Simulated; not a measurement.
Take Te (space group P3_121, No. 152; a = 4.3169 Å, c = 5.9554 Å; made of chains) as the base. Axes: x lies along a and z along c of the hexagonal cell.

Perturbation: a pure shear with ε_xy = ε_yx = -0.0224; the atoms relax in the strained cell.

Levels (PAW, earlier PAW set): PBEsol (420 eV, no spin-orbit coupling); PBEsol+SOC (420 eV, with spin-orbit coupling).

The geometry is relaxed with PBEsol.

- PBEsol pressure: 1.2 kbar

### Question
What does PBEsol+SOC give at this geometry for the pressure?

### Answer
The pressure grows by 3.1 kbar, from 1.2 kbar to 4.3 kbar.

Single points use the geometry relaxed with PBEsol. The spin-orbit shifts are approximate. With Te present, leaving out spin-orbit coupling can change the band edges. No phonon test of stability was made. No dispersion term is included in the PBEsol runs.
